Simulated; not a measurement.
We consider SiF₄ (I-43m, No. 217, 5 atoms in the cell), described by PBEsol (PAW).

Run with plane-wave cutoff 520 eV, 10×10×10 k mesh, Fermi–Dirac smearing 0.01 eV, scalar-relativistic PAW data made under PBE.

Cell (relaxed at this level):

Space group I-43m (No. 217); a = b = c = 5.664 Å, α = β = γ = 90.00°

| atom | site | symmetry | x | y | z |
|---|---|---|---|---|---|
| Si | 2a | -43m | 0.0000 | 0.0000 | 0.0000 |
| F | 8c | .3m | 0.3400 | 0.3400 | 0.3400 |
(The calculation used a cell of 5 atoms; values per cell refer to that cell.)

Q: Predict the band gap and smallest direct gap on the k points sampled.

A: 
- band gap: 7.91 eV (indirect)
- smallest direct gap on the k points sampled: 8.30 eV

Note: the relaxation could not lower the start's symmetry, so the cell can be a saddle point above a distorted one.

Static lattice: no zero-point or thermal effects.

The program is a first-principles code.
